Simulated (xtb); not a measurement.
xtb 6.7.1, GFN2-xTB: Ir(ppy)3, 61 atoms. The geometry is a generated start, not checked to be a minimum at this level.

```
Item                                                                                                            Value
------------------------  -------------------------------------------------------------------------------------------
run flags                                                                                                --opt vtight
method                                                                                                       GFN2-xTB
--acc                                                                                                     1 (default)
--etemp (K)                                                                                             300 (default)
detailed input (--input)  none: ANC optimiser, Lindh (1995) Hessian, microcycle=20, maxdispl=1.0, hlow=0.01 (default)
basis functions                                                                                                   178
valence electrons                                                                                                 180
```

It runs on a single node (Intel Xeon 6 (Granite Rapids), 96 cores on 1 socket, 2 hardware threads a core, 3 L3 cache groups, 3 NUMA nodes).

Run on 8 threads, 1 BLAS thread, it takes 1.4 s from launch to exit:

```bash
OMP_NUM_THREADS=8 OPENBLAS_NUM_THREADS=1 xtb in.xyz --gfn 2 --opt vtight -P 8 --norestart
```

From its output:

```
          program call               : xtb in.xyz --gfn 2 --opt vtight -P 8 --norestart
          omp threads                :                     8
          :  # basis functions                 178          :
          :  # electrons                       180          :
          :  Hamiltonian                  GFN2-xTB          :
          :  restarted?                      false          :
          :  electronic temp.          300.0000000     K    :
          :  accuracy                    1.0000000          :
          :  Broyden damping             0.4000000          :
   *** convergence criteria satisfied after 17 iterations ***
          :   optimization level         verytight          :
   *** GEOMETRY OPTIMIZATION CONVERGED AFTER 34 ITERATIONS ***
   *** convergence criteria satisfied after 3 iterations ***
...
 SCC (total)                   0 d,  0 h,  0 min,  0.080 sec
 SCC setup                      ...        0 min,  0.000 sec (  0.160%)
 Dispersion                     ...        0 min,  0.001 sec (  0.969%)
 classical contributions        ...        0 min,  0.000 sec (  0.080%)
 integral evaluation            ...        0 min,  0.003 sec (  3.999%)
 iterations                     ...        0 min,  0.068 sec ( 85.479%)
 molecular gradient             ...        0 min,  0.007 sec (  8.877%)
 printout                       ...        0 min,  0.000 sec (  0.417%)
...
 total:
 * wall-time:     0 d,  0 h,  0 min,  1.354 sec
 *  cpu-time:     0 d,  0 h,  0 min, 10.290 sec
 * ratio c/w:     7.599 speedup
 SCF:
 * wall-time:     0 d,  0 h,  0 min,  0.081 sec
 *  cpu-time:     0 d,  0 h,  0 min,  0.616 sec
 * ratio c/w:     7.640 speedup
 ANC optimizer:
 * wall-time:     0 d,  0 h,  0 min,  1.264 sec
 *  cpu-time:     0 d,  0 h,  0 min,  9.601 sec
 * ratio c/w:     7.597 speedup
```

Each time is the median wall time of two to five repeats, run one at a time on the otherwise empty machine; start-up is included. Unless noted, each process is bound to its own block of adjacent cores. The times hold for this build (conda-forge: gfortran, OpenMP (GNU), OpenBLAS with its own threads). Scratch files lie in a memory file system.

**Question.** Read the timing block: which change would cut the largest part, on the same cores and with the result kept within 1.0 meV in energy of the last geometry?

**Answer.** The largest part is geometry optimisation, 92 % of the time. One change that relieves it (others may too): going from task = --opt vtight to task = --opt, the fastest among the values tried that keep the result: 1.4 s to 0.81 s (1.7× as fast). The largest move is in geometry optimisation: 1.3 s to 0.70 s. The count of optimisation cycles goes from 34 to 17. These two results differ by: energy of the last geometry 0.26 meV. Others tried: task = --opt tight (0.96 s); task = --opt extreme (1.7 s).
